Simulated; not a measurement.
## A constructed model of the (111) surface of fcc Al (in the relaxation 3 Al–Pb bonds broke), p(2x2) surface alloy, Pb on one Al site of the top plane (bottom of the slab: a bare face, its two planes held)

Method: PBE (plane waves to 420 eV, PAW).

Slab: 24 atoms, 11.7 Å thick at the start; k 8x8x1, smearing 0.1 eV, dipole-corrected; 8 atoms held, the rest relaxed; symmetry of the start imposed; no spin, no spin-orbit, no U. It is one candidate, not shown to be the stable structure of the face.

```yaml
work_function_of_the_top_face: 3.71 eV
energy_released_by_relaxation: 0.99 eV
cost: very roughly 3 core-minutes
```
